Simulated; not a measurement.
Reference: InP (F-43m), PBE with spin-orbit coupling, rigid bands (plane waves, PAW); axes and stresses refer to this cell.

```
InP
1.0
    0.00000     2.93899     2.93899
    2.93899     0.00000     2.93899
    2.93899     2.93899     0.00000
In P
1 1
Cartesian
  0.00000   0.00000   0.00000
  1.46950   1.46950   1.46950
```

- Seebeck coefficient, n-type 1e19 cm⁻³ = -47 μV/K
- hole conductivity mass = 0.57 mₑ
- electron conductivity mass = 0.064 mₑ

```json
[
 {"Change": "biaxial stress in (001) of -1 GPa (compression positive)", "Seebeck coefficient, n-type 1e19 cm⁻³": "-45 μV/K", "hole conductivity mass": "[?]", "electron conductivity mass": "0.060 mₑ"},
 {"Change": "biaxial stress in (001) of 3 GPa (compression positive)", "Seebeck coefficient, n-type 1e19 cm⁻³": "[?]", "hole conductivity mass": "0.39 mₑ", "electron conductivity mass": "0.073 mₑ"},
 {"Change": "biaxial stress in (111) of -2 GPa (compression positive)", "Seebeck coefficient, n-type 1e19 cm⁻³": "-43 μV/K", "hole conductivity mass": "0.34 mₑ", "electron conductivity mass": "0.056 mₑ"},
 {"Change": "uniaxial stress along [001] of 1 GPa (compression positive)", "Seebeck coefficient, n-type 1e19 cm⁻³": "-48 μV/K", "hole conductivity mass": "[?]", "electron conductivity mass": "0.066 mₑ"},
 {"Change": "uniaxial stress along [001] of 3 GPa (compression positive)", "Seebeck coefficient, n-type 1e19 cm⁻³": "-48 μV/K", "hole conductivity mass": "[?]", "electron conductivity mass": "0.066 mₑ"},
 {"Change": "uniaxial stress along [111] of 1 GPa (compression positive)", "Seebeck coefficient, n-type 1e19 cm⁻³": "-48 μV/K", "hole conductivity mass": "0.44 mₑ", "electron conductivity mass": "0.066 mₑ"}
]
```

**Question.** Complete the blanks.

**Answer.** 
- biaxial stress in (001) of -1 GPa (compression positive), hole conductivity mass: 0.42 mₑ
- biaxial stress in (001) of 3 GPa (compression positive), Seebeck coefficient, n-type 1e19 cm⁻³: -51 μV/K
- uniaxial stress along [001] of 1 GPa (compression positive), hole conductivity mass: 0.41 mₑ
- uniaxial stress along [001] of 3 GPa (compression positive), hole conductivity mass: 0.22 mₑ

Masses are for dilute carriers at 300 K, harmonic means over directions unless an axis is named. Seebeck coefficients are for the stated density at 300 K, with one relaxation time for all states and whether or not that doping can be reached. Stresses and pressures are the targets of the relaxation.  The structure type is held under load, also where the real crystal would transform.
